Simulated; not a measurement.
**PBE against r2SCAN: Li2O, biaxial strain −1.02 %, plane normal [001], relaxed out of plane**

The parent structure is Li₂O in the anti-fluorite structure (space group Fm-3m, No. 225; a = 4.6261 Å). Axes: x, y, z lie along the cube axes.

(Cell as relaxed with PBE.)

Levels (PAW): PBE (420 eV, no spin-orbit coupling); r2SCAN (500 eV, without spin-orbit coupling).

Each level relaxes its own structure.

```
base                     PBE   r2SCAN
-------------------  -------  -------
volume per atom      8.25 Å³  7.97 Å³
lattice parameter a  4.626 Å  4.573 Å
band gap             4.98 eV  5.77 eV
```

Perturbation: compressive biaxial strain of 1.02 % in the plane normal to [001], as in epitaxy on a mismatched substrate; the out-of-plane cell vector and the atoms relax.

| quantity | PBE | r2SCAN |
|---|---|---|
| valley order (the lowest conduction-band minima on the path, energy above the VBM, named in the base's zone) | X along [100] 4.99 eV; X along [001] 5.03 eV; Γ 5.36 eV | ___ |
| pressure (mean of the normal stresses, compression positive) | 1.53 GPa | ___ |
| shift of the gap caused by the change | +0.01 eV | ___ |

### Question
Predict the r2SCAN column.

### Answer

- valley order (the lowest conduction-band minima on the path, energy above the VBM, named in the base's zone), r2SCAN: X along [100] 5.78 eV; X along [001] 5.82 eV; Γ 6.34 eV
- pressure (mean of the normal stresses, compression positive), r2SCAN: 1.67 GPa
- shift of the gap caused by the change, r2SCAN: +0.01 eV

Both order the valleys alike; PBE's pressure lies 0.14 GPa below r2SCAN's; the two agree on the shift of the gap caused by the change. Neither level is exact; r2SCAN is the comparison here, not a measurement.

Stability against distortions was not tested.
